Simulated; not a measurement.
For Hg (R-3m, No. 166), PBE-D4 (PAW) gives:

| Property | Value |
|---|---|
| lattice constant a | 3.643 Å |
| c axis length | 6.612 Å |
| cohesive energy | 0.57 eV/atom |

What does PBE0 (PAW) give for the same quantities?


- lattice constant a: 3.662 Å (goes up by 0.5 %)
- lattice parameter c: 6.823 Å (goes up by 3.2 %)
- cohesive energy: 0.18 eV/atom (falls by 0.39 eV/atom)

Changes are worked out from the printed values.

Unless a cell is named, each level is at its own relaxed cell (PBE-D4 25.33, PBE0 26.42 Å³/atom).

Levels without +SOC leave out spin–orbit coupling, which shifts energies and cells of such heavy elements.

Caveats: the relaxation could not lower the start's symmetry, so the cell can be a saddle point above a distorted one (PBE-D4, PBE0). The program's density-functional and Hartree–Fock values are scalar-relativistic unless marked +SOC, with PAW data made under PBE.
